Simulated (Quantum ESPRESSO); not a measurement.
# Zone-centre phonon calculation of TaC (Fm-3m, 2 atoms in the cell) at several settings

```xyz
2
Lattice="-2.2457 0.0000 2.2457 0.0000 2.2457 2.2457 -2.2457 2.2457 0.0000" Properties=species:S:1:pos:R:3 pbc="T T T"
Ta     0.0000     0.0000     0.0000
C     -2.2457     2.2457     2.2457
```

Base: PBEsol, PseudoDojo standard norm-conserving (PBESOL) pseudopotentials (Quantum ESPRESSO). Its settings: ecutwfc = 85 Ry; occupations = smearing; smearing = cold; degauss = 0.0099958 Ry; potentials = {Ta: Ta.upf, C: C.upf}; K_POINTS = automatic 9 9 9 0 0 0; conv_thr = 1e-11 Ry. Starting volume 11.33 Å³ per atom.

Each line gives the change from the base single point and the result:

- K_POINTS: automatic 9 9 9 0 0 0 → automatic 5 5 5 0 0 0; ph.x.tr2_ph: default → 1e-14; ph.x.fildyn: default → dyn.G; dynmat.x.fildyn: default → dyn.G; dynmat.x.asr: default → simple: pressure -11.24 GPa; zone-centre frequencies (cm⁻¹; negative means imaginary) 0, 0, 0, 507, 507, 507.
- ph.x.tr2_ph: default → 1e-14; ph.x.fildyn: default → dyn.G; dynmat.x.fildyn: default → dyn.G; dynmat.x.asr: default → simple: zone-centre frequencies (cm⁻¹; negative means imaginary) 0, 0, 0, 530, 530, 530.
- conv_thr: 1e-11 Ry → 7.3e-06 Ry; ph.x.tr2_ph: default → 1e-14; ph.x.fildyn: default → dyn.G; dynmat.x.fildyn: default → dyn.G; dynmat.x.asr: default → simple: pressure -10.60 GPa (base: -10.97 GPa); zone-centre frequencies (cm⁻¹; negative means imaginary) 0, 0, 0, 530, 530, 530.

The starting cell comes from a database of computed structures (which also holds hypothetical and non-ambient phases and stackings), without a prior relaxation at this level. Its lattice was rescaled by a random factor within 2.5 % of one. Spin polarisation is off. In the base run, with a pressure of about -11 GPa the cell is away from its equilibrium volume at this level.

Frequencies belong to this unrelaxed cell. TaC is a metal, so its optical modes have no LO-TO splitting at the zone centre.
